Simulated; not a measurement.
Output of an unnamed-code run (abridged):

```
WARN dft: RAYON_NUM_THREADS=1 ignored (pool sized by the plan → 1); use --threads N
Pseudopotentials: kind: paw
Pseudopotential: Na, paw, valence charge 9
Pseudopotential: H, paw, valence charge 1
Pseudopotential: O, paw, valence charge 6
Crystal: 6 atoms, lattice volume = 61.021 Å³
Basis set: ecut = 420 eV, 1209 PW (Γ)
Bands: 22, of which v1, the nominal top of the filled ones, is band 16 counted from 1 (15 counted from 0)
Symmetry: 8 space group operations
Space group: Cmcm (ITA 63), of the structure as read, at distance tolerance 3.9e-5 Å
k-points: 84 of 448
PAW frozen core: Na, regenerated for the run's functional, and the local potential with it
PAW frozen core: O, regenerated for the run's functional, and the local potential with it
Initial density: superposition of atomic densities (neutral atoms: chi_scale 0, normalization atom), corrected by the library's trained network
Initial wavefunctions: pseudopotential atomic-orbital guess
Eigensolver: davidson
Functional: x = slater, c = lda
SCF iter   1: F=—  HF=-4078.057568 eV  |F-HF|=—  |Δ(HF+E_count)|=         —  Δρ=1.47e-2  dr2=1.06e-1  ethr=1.77e-3  ⟨swp⟩=4.2  Hψ=7173  notcnv=0  defer=301
all-band conjugate gradients solve this SCF's bands
preconditioner: auto → none
SCF iter   2: F=—  HF=-4078.025397 eV  |F-HF|=—  |Δ(HF+E_count)|=   3.22e-2  Δρ=8.10e-3  dr2=2.28e-2  ethr=3.31e-4  ⟨swp⟩=2.0  Hψ=3232  notcnv=0  defer=333
SCF iter   3: F=—  HF=-4078.018939 eV  |F-HF|=—  |Δ(HF+E_count)|=   6.46e-3  Δρ=2.28e-3  dr2=2.55e-3  ethr=7.14e-5  ⟨swp⟩=2.0  Hψ=2570  notcnv=0  defer=336
SCF iter   4: F=—  HF=-4078.018196 eV  |F-HF|=—  |Δ(HF+E_count)|=   7.43e-4  Δρ=7.54e-4  dr2=1.92e-4  ethr=7.98e-6  ⟨swp⟩=2.0  Hψ=2258  notcnv=0  defer=310
SCF iter   5: F=—  HF=-4078.018130 eV  |F-HF|=—  |Δ(HF+E_count)|=   6.57e-5  Δρ=1.10e-4  dr2=6.11e-6  ethr=6.00e-7  ⟨swp⟩=2.7  Hψ=2425  notcnv=0  defer=126
SCF iter   6: F=—  HF=-4078.018131 eV  |F-HF|=—  |Δ(HF+E_count)|=   7.86e-7  Δρ=2.34e-5  dr2=1.58e-7  ethr=1.91e-8  ⟨swp⟩=2.9  Hψ=3069  notcnv=0  defer=119
SCF iter   7: F=-4078.018131 eV  HF=-4078.018131 eV  |F-HF|=8.61e-10  |Δ(HF+E_count)|=   1.72e-8  Δρ=2.76e-6  dr2=2.11e-9  ethr=3.13e-10  ⟨swp⟩=9.9  Hψ=8239  notcnv=0
SCF 1 converged in 7 iterations: F = -4078.018131 eV  dr2 = 2.11e-9
SCF converged after 7 iterations
Free energy (F): -4078.018131 eV
Harris-Foulkes:  -4078.018131 eV  (|F-HF|=8.61e-10)
Internal energy: -4078.018131 eV  (E = F + TS)
E sigma→0 (E₀):  -4078.018131 eV
Fermi energy:    1.867253 eV
--- Per-component energies (eV) ---
  E_band       = -474.808088
  E_kinetic    = 620.011461
  E_local      = -3301.556379  (includes V_loc(G=0)·N_el)
  E_nonlocal   = 337.330644
  E_hartree    = 1167.609413
  E_xc         = -239.842410
  E_vxc        = -309.994724  (∫ρ·V_xc dr)
  E_paw        = -785.033464  (= ΣΔE_a)
  E_vpaw       = -155.822043  (= ΣTr[D̂ρ^β])
  E_aug_tail   = 0.002851  (compensation charges beyond the density's cutoff)
  E_ewald      = -1877.015869
  E_core_change = 0.475623  (= ΣΔE_core)
  E_smearing   = -0.000000  (= −TS)
  E_closure    = -0.000000  (closes the sum)
  Σ components = -4078.018131   (vs F -4078.018131, Δ=0.00e0)
--- Forces (eV/Å), atoms counted from 1 ---
  atom   1  Na     0.00000000     0.04468096     0.00000000
  atom   2  Na    -0.00000000    -0.04468096    -0.00000000
  atom   3  H      0.00000000     0.64660955     0.00000000
  atom   4  H     -0.00000000    -0.64660955    -0.00000000
  atom   5  O      0.00000000     0.62084593     0.00000000
  atom   6  O     -0.00000000    -0.62084593    -0.00000000
  max |Σ_I F_I| component: 2.22e-16 eV/Å
--- Stress (GPa, compression-positive) ---
       -1.660429       0.000000      -0.000000
        0.000000       1.347827      -0.000000
       -0.000000      -0.000000      -2.152967
  P = ⅓ Tr σ = -0.8219 GPa (-8.219 kbar)
  The stress holds the Pulay correction. Without it, at fixed plane waves, as pw.x and ABINIT print it: P = -1.4785 GPa
--- Band table (eV; the first three rows and the last of 84) ---
  k-point 0: bands = ["-46.3964", "-46.3756", "-19.0384", "-18.9555", "-18.8896", "-18.8859", "-18.8300", "-18.8239", "-15.3476", "-14.7267", "-3.5979", "-1.7689", "1.3786", "1.5994", "1.6601", "1.8673", "4.7988", "10.4639", "10.6350", "12.7953", [...]
  k-point 1: bands = ["-46.3947", "-46.3759", "-19.0359", "-18.9783", "-18.8853", "-18.8845", "-18.8494", "-18.8309", "-15.2752", "-14.7154", "-3.4896", "-1.8450", "1.0914", "1.3976", "1.6052", "1.6591", "5.3579", "10.6975", "10.7728", "12.6365", [...]
  k-point 2: bands = ["-46.3902", "-46.3773", "-19.0373", "-19.0238", "-18.8960", "-18.8903", "-18.8716", "-18.8345", "-15.0960", "-14.7075", "-3.1940", "-2.0643", "0.5170", "0.6214", "1.6197", "1.6555", "6.4922", "10.5124", "10.8835", "12.4373", [...]
  k-point 83: bands = ["-46.3847", "-46.3803", "-19.0738", "-19.0668", "-18.8982", "-18.8929", "-18.8563", "-18.8424", "-14.8571", "-14.7714", "-2.8364", "-2.7657", "0.4313", "0.4597", "1.5997", "1.6875", "7.7515", "8.5558", "11.1550", "11.9012", [...]
```

The structure:

```xyz
6
Lattice="1.6792 -5.4349 0.0000 1.6792 5.4349 0.0000 0.0000 0.0000 3.3431" Properties=species:S:1:pos:R:3 pbc="T T T"
Na     1.6792     1.7467     0.8358
Na     1.6792    -1.7467     2.5073
H      1.6792     4.9788     0.8358
H      1.6792    -4.9788     2.5073
O      1.6792    -4.0167     2.5073
O      1.6792     4.0167     0.8358
```

Task: Reconstruct the input of this run.

Result: Other spellings and defaults could give the same log, and not every line can be read from it. The input that was run (DFT, LDA (PW92), plane waves, default PAW files made with PBE):

Unnamed-code input:
```yaml
# NaHO
crystal:
  lattice:
    - [1.679242, -5.434906, 0.000000]
    - [1.679242, 5.434906, 0.000000]
    - [0.000000, 0.000000, 3.343081]
  atoms:
    - { symbol: Na, position: [0.339310, 0.660690, 0.250000] }
    - { symbol: Na, position: [0.660690, 0.339310, 0.750000] }
    - { symbol: H, position: [0.041960, 0.958040, 0.250000] }
    - { symbol: H, position: [0.958040, 0.041960, 0.750000] }
    - { symbol: O, position: [0.869530, 0.130470, 0.750000] }
    - { symbol: O, position: [0.130470, 0.869530, 0.250000] }
basis:
  ecutwfc: 420.0 eV
kpoints:
  mp_grid:
    grid: [8, 8, 7]
hamiltonian:
  xc: lda
  pseudopotentials:
    kind: paw
scf:
  occupations:
    method: fixed
output:
  forces: true
  eigenvalues: true
  stress: true
```

The starting cell comes from a database of computed structures (which also holds hypothetical and non-ambient phases and stackings), without a prior relaxation at this level. Its lattice was rescaled by up to half a per cent. The unnamed code's pressure includes its estimate of the finite-basis (Pulay) stress. Without the estimate this run gives -1.48 GPa.

The unnamed code is a first-principles code.
